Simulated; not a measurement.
Consider the energy of one form of BeS over another. The value is E(A) − E(B), in meV per atom.

A: BeS (wurtzite, P6₃mc), 4 atoms in the cell; this is a structure built by hand that this text hasn't matched to a measured one, k-point mesh 12×12×6 on the run's own vectors.
```xyz
4
Lattice="3.4393 0.0000 0.0000 -1.7197 2.9786 0.0000 0.0000 0.0000 5.6672" Properties=species:S:1:pos:R:3 pbc="T T T"
Be     0.0000     1.9857    -0.0025
S      1.7197     0.9929     0.7109
Be     1.7197     0.9929     2.8311
S      0.0000     1.9857     3.5445
```

B: BeS (zinc blende, F-43m), 2 atoms in the cell, k-point mesh 12×12×12 on the run's own vectors.
```
BeS
1.0
    0.00000     2.43803     2.43803
    2.43803     0.00000     2.43803
    2.43803     2.43803     0.00000
Be S
1 1
Direct
  0.00000   0.00000   0.00000
  0.25000   0.25000   0.25000
```

Plane-wave PAW calculations with the program, its default PAW set, cutoff 420 eV, 500 eV for r2SCAN. The structures are at rest with PBE; other levels are single points on them. HSE06 runs on coarser k-point meshes, mended by the PBE difference between the two meshes. Neutral cells; Fermi-Dirac smearing of at most 0.05 eV in the solids, energies taken to zero width. The lattices are those relaxed with PBE, so at other levels the solids can be strained, which adds to the spread. A dispersion term (D3(BJ), or D4 for r2SCAN) was computed beside these levels and is taken off wherever the name lacks it. Nuclei at rest; no vibrational terms.

Predict the value from HSE06.

7 meV/atom for A less B, so BeS (zinc blende, F-43m) (B) lies lower.

List the value at the remaining levels and say how far they part.


```
Method  value (meV/atom)  less HSE06
------  ----------------  ----------
r2SCAN                 8           1
```

The levels span only 1 meV/atom, too little to tell them apart.
